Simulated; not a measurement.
Troubleshooting the program: a failed run on the (111) slab of AlNi3 (cut from a parent of space group no. 221; 16 atoms in the cell). The aim is a self-consistent single point with DFT, PBE, plane waves, PAW files.

Cell that was meant: a = 4.9410 Å, b = 4.9410 Å, c = 16.1021 Å, α = 90.00°, β = 90.00°, γ = 60.00°.

Part of the input:

Input:
```yaml
  dipole_correction: true
scf:
  occupations: { method: fermi_dirac, width: 0.1 }
  max_iter: 2
output:
  forces: true
  eigenvalues: true
```

The program printed (abridged):

```
SCF iter   1: F=—  HF=-72222.265567 eV  |F-HF|=—  |Δ(HF+E_count)|=         —  Δρ=1.43e-1 (↑1.43e-1 ↓1.06e-1)  dr2=1.92e1  dr2_m=4.73e1  M=6.170 μB ∫|m|=7.407 μB  β_m=0.40  ethr=3.10e-3  p=-0.000 e·Å  D=-5.00e-10 V/Å  ΔV_dip=0.00 eV  [...]
Mixer restart at iter 1: flushing history
all-band conjugate gradients solve this SCF's bands
efield: sawtooth ramp at fractional position 0.9500 (placed from the atoms, in the widest stretch of the axis that holds none …
   [... lines left out ...]
WARN: efield: at this solve's end the planar-averaged density reaches 5.46e-4 e/Å³ inside the ramp window [0.8879, 0.1121] (bound 1e-5 e/Å³) …
Error: did not converge after 2 iterations: magnetization_residual = 2.03e1 (threshold 1.00e-7), under the density mixer `msr1`, the choice of which `scf.mixing.algorithm: auto` left to the run (`scf.mixing.algorithm: msr1` with `scf.mixing.negative_modes: turned` runs it from the first mix; on a metal `scf.mixing.preconditioner: ldos` does); raise `scf.max_iter`, which need not help a stalled SCF, or adjust the mixing (`scf.mixing`) or, under a smearing, its width (`scf.occupations.width`, in either direction: another width is another result); this SCF holds its density and magnetisation to the symmetry operations that it keeps, and cannot end on a state that breaks one of them: [...]
```

Q: Diagnose the run.

A: The fault is an iteration limit that is too low. The loop is cut before its threshold is met, so whatever is printed at the end is not self-consistent. To fix it, raise the limit, or leave it to the default. The run ended unconverged after 2 iterations.

The sound input it was made from differs as follows (other fixes are possible):
```diff
-  max_iter: 2
```

With that input, the run converged in 18 iterations: free energy E − TS (on the zero of these files) -72228.6634 eV; Fermi level (on the code's own zero) 6.11 eV; largest force (vector length) 0.530 eV/Å; size of the cell's spin moment 1.77 μB (DFT, PBE, plane waves, PAW files).

On the sound input: the starting cell comes from a database of computed structures (which also holds hypothetical and non-ambient phases and stackings), without a prior relaxation at this level. The slab is cut from that crystal, and its faces are unrelaxed. Its lattice was rescaled in the plane by a random factor within 2.5 % of one. The moments shrank to a small part of their start, a low-spin state that need not be the lowest. The program warned that a starting moment was not kept.

These are the values that this program gave, and no reference: magnetic slabs can end in a higher state.
